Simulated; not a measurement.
**CdS, thickness series**

Base system: CdS in the wurtzite structure (space group P6_3mc, No. 186; a = 4.197 Å, c = 6.830 Å). Axes: x lies along a and z along c of the hexagonal cell.

Free-standing slabs (4 atom(s) a layer) normal to the y axis with 15 Å of vacuum; in-plane cell held at bulk.

All numbers come from PBE, PAW, 420 eV (spin-orbit coupling left out), earlier PAW set.

Base values:

| Item | Result |
|---|---|
| Band gap | 1.11 eV |

The aim is a band gap between 1.90 eV and 2.08 eV. Which of these changes reaches it?
A. 4 layers
B. 2 layers
C. 1 layer

C, 1 layer. It gives 1.97 eV; 2 layers gives 1.61 eV; 4 layers gives 1.36 eV. Changes not listed may reach it too

Whether these cells are dynamically stable was not tested.
